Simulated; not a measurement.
The reference is MoTe$_{2}$ in the 2H-MoS2 type structure (space group P6_3/mmc, No. 194; a = 3.497 Å, c = 13.697 Å; layered, stacked along the Cartesian z axis).

(Cell as relaxed with PBE-D3(BJ).)

Levels (PAW, earlier PAW set): PBE-D3(BJ) (420 eV, no spin-orbit coupling); r2SCAN+rVV10 (500 eV, without spin-orbit coupling).

Each level relaxes its own structure.

| base | PBE-D3(BJ) | r2SCAN+rVV10 |
|---|---|---|
| volume per atom | 24.17 Å³ | 25.68 Å³ |
| lattice parameter a | 3.497 Å | 3.542 Å |
| band gap | 0.60 eV | 0.87 eV |

One thing is altered: every lattice vector is shortened by 0.62 %, atoms relaxed at fixed cell.

| quantity | PBE-D3(BJ) | r2SCAN+rVV10 |
|---|---|---|
| shift of the gap caused by the change | -0.05 eV | -0.01 eV |
| band gap | 0.55 eV | 0.86 eV |
| pressure (mean of the normal stresses, compression positive) | 1.00 GPa | 0.89 GPa |
| smallest direct gap | 0.95 eV | 1.13 eV |

PBE-D3(BJ)'s shift of the gap caused by the change lies 0.047 eV below r2SCAN+rVV10's; PBE-D3(BJ)'s band gap lies 0.31 eV below r2SCAN+rVV10's; PBE-D3(BJ)'s pressure lies 0.11 GPa above r2SCAN+rVV10's; PBE-D3(BJ)'s smallest direct gap lies 0.18 eV below r2SCAN+rVV10's. Neither level is exact; r2SCAN+rVV10 is the comparison here, not a measurement.

Spin-orbit coupling, missing from the scalar runs, can matter with Te. The cells carry an imposed strain or load. Whether these cells are dynamically stable was not tested. The D3 term's C6 switches between coordination references near this geometry, which can add small steps to energies.
